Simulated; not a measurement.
A self-consistent single point of Rb2NaYBr6 (Fm-3m, 10 atoms in the cell) with the unnamed code.

Computed with HSE06, default PAW files made with PBE (plane waves; the unnamed code).

```
CELL_PARAMETERS angstrom
      0.00000     5.81834     5.81834
      5.81834     0.00000     5.81834
      5.81834     5.81834     0.00000
ATOMIC_POSITIONS crystal
  Rb 0.75000 0.75000 0.75000
  Rb 0.25000 0.25000 0.25000
  Na 0.50000 0.50000 0.50000
  Y  0.00000 0.00000 0.00000
  Br 0.75536 0.24464 0.24464
  Br 0.24464 0.75536 0.75536
  Br 0.24464 0.75536 0.24464
  Br 0.75536 0.24464 0.75536
  Br 0.24464 0.24464 0.75536
  Br 0.75536 0.75536 0.24464
```

Reference input (self-consistent single point, DFT, HSE06, plane waves, default PAW files made with PBE): basis.ecutwfc = 420 eV; kpoints.mp_grid.grid = 2 2 2; hamiltonian.xc = hse06; hamiltonian.pseudopotentials = {kind: paw} (the program's default PAW files); scf.occupations.method = fixed. This run's input differs from it in these lines:

Unnamed-code input:
```diff
@@ -17,3 +17,3 @@
 basis:
-  ecutwfc: 420.0
+  ecutwfc: 380.0
 kpoints:
```

Output (repeated stretches shortened):

```
   [... inner SCF lines left out ...]
SCF 1 stopped early in 3 iterations: F = -28586.836794 eV  dr2 = 1.83e-4
Functional: x = pbe(κ = 0.804, μ = 0.2195149727645171) + 0.25 (exact − pbe) at short range (hse, ω = 0.20786987370883472 Å⁻¹), c = pbe(β = 0.06672455060314922); HSE06 as pw.x's `hse` composes it (authors' and Libxc's form: `xc: wpbeh`)
Exchange kernel: α = 0.2500, screened, ω = 0.2079 Å⁻¹, Wigner–Seitz truncation, v(0) = 1030.5848 eV·Å³, q-mesh 2×2×2, nearest image of the exchange supercell L = 16.46 Å, pair-density grid 30×30×30, without the augmentation charges, whose exchange [...]
   [... lines left out ...]
hybrid outer 2: dexx = +6.828e-7 eV, tail = 2.53e-8 eV, Δε = 3.22e-3 eV (about 6.83e-5 eV left of the loop's levels), ΔF = 3.43e-3 eV/Å (tail 1.04e-3)
Exchange kernel: α = 0.2500, screened, ω = 0.2079 Å⁻¹, Wigner–Seitz truncation, v(0) = 1030.5848 eV·Å³, q-mesh 2×2×2, nearest image of the exchange supercell L = 16.46 Å, pair-density grid 30×30×30, without the augmentation charges, whose exchange [...]
SCF 4 converged in 2 iterations: F = -28606.552334 eV  dr2 = 2.33e-10
hybrid outer 3: dexx = +3.338e-10 eV, tail = 5.47e-10 eV, Δε = 4.88e-5 eV (about 7.41e-6 eV left of the loop's levels), ΔF = 1.00e-5 eV/Å (tail 4.12e-5)
the search or the solves at the SCF's close seem to have found levels that the self-consistency loop had missed (the run counts 2) …
hybrid SCF converged: 3 outer / 13 inner (+3 warm-up), last move |dexx| = 3.34e-10 eV, tail = 5.47e-10 eV
Stability not checked (fock_operator)
Free energy (F): -28606.552334 eV
Frozen-core exchange: fock
Internal energy: -28606.552334 eV  (E = F + TS)
E sigma→0 (E₀):  -28606.552334 eV
Fermi energy:    0.331012 eV
--- Forces (eV/Å), atoms counted from 1 ---
   [... lines left out ...]
  atom  10  Br     0.00000000     0.00000000     0.34036895
--- Stress (GPa, compression-positive) ---
       -1.459418       0.000000       0.000000
        0.000000      -1.459418      -0.000000
        0.000000      -0.000000      -1.459418
  P = ⅓ Tr σ = -1.4594 GPa (-14.594 kbar)
  The stress holds the Pulay correction. Without it, at fixed plane waves, as pw.x and ABINIT print it: P = -1.4925 GPa
```

The run converged, with 16 iterations in all over 4 SCF loops. Against the reference run the free energy rises by 1.2 meV/atom, the pressure stays at -1.46 GPa, the largest force moves little (0.341 to 0.340 eV/Å) and the gap on the mesh stays at 5.121 eV.

The starting cell comes from a database of computed structures (which also holds hypothetical and non-ambient phases and stackings), without a prior relaxation at this level. Its lattice was rescaled by a random factor within 2.5 % of one. The unnamed code's pressure includes its estimate of the finite-basis (Pulay) stress. The cutoff lies below the one recommended for these files.

Cost on one core of a shared machine: roughly 80 s.
